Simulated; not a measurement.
A junction of AlN and GaN (zinc blende or diamond type) with the (001) plane, the lattice of AlN, an extra in-plane strain of -2 %, plain interfaces has a valence offset of +1.04 eV and a conduction offset of -0.45 eV (GaN less AlN; cell of 6/6 layers).

Plane-wave PAW runs of the program at 420 eV without spin–orbit coupling: superlattices relaxed at PBE give the line-up of the potential, and HSE06 the edges of the strained bulks, on coarser meshes and at the points of PBE's edges. Conduction edges are the lowest valleys, and lattices are PBE's, which mostly lie over measured ones. Materials are held in the type named, stable or not, and perovskites are cubic and untilted by symmetry.

The pair is picked from cases where an offset moves by 0.05 eV or more; larger jumps than 0.2 eV per 1 % of strain, or 0.6 eV, are left out as doubtful line-ups.

Question: How do they change on going to an extra in-plane strain of 0 %, all else kept?

Answer: The valence offset moves by -0.06 eV to +0.98 eV, and the conduction offset moves by -0.22 eV to -0.67 eV.
